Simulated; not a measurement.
The parent structure is Yb in the fcc (Cu type) structure (space group Fm-3m, No. 225; a = 5.223 Å).

(Cell as relaxed with PBE.)

Levels (PAW, earlier PAW set): PBE (420 eV, scalar-relativistic without spin-orbit coupling); PBEsol (420 eV, no SOC).

Each level relaxes its own structure.

```json
[
 {"quantity": "volume per atom", "PBE": "35.61 Å³", "PBEsol": "?"},
 {"quantity": "lattice parameter a", "PBE": "5.223 Å", "PBEsol": "?"},
 {"quantity": "band gap", "PBE": "zero", "PBEsol": "?"}
]
```

### Question
What does PBEsol give?

### Answer

- volume per atom, PBEsol: 32.52 Å³
- lattice parameter a, PBEsol: 5.067 Å
- band gap, PBEsol: zero

PBE's volume per atom lies 3.09 Å³ above PBEsol's (9.5 %); PBE's lattice parameter a lies 0.156 Å above PBEsol's (3.1 %); the two agree on the band gap. Neither level is exact; PBEsol is the comparison here, not a measurement.

The state of the 4f shell was not checked for lower solutions. Stability against distortions was not tested. Seeded moments were not kept for the base. All final runs are without spin polarisation. Gaps under 0.05 eV, about the width of the smearing, are given as zero.
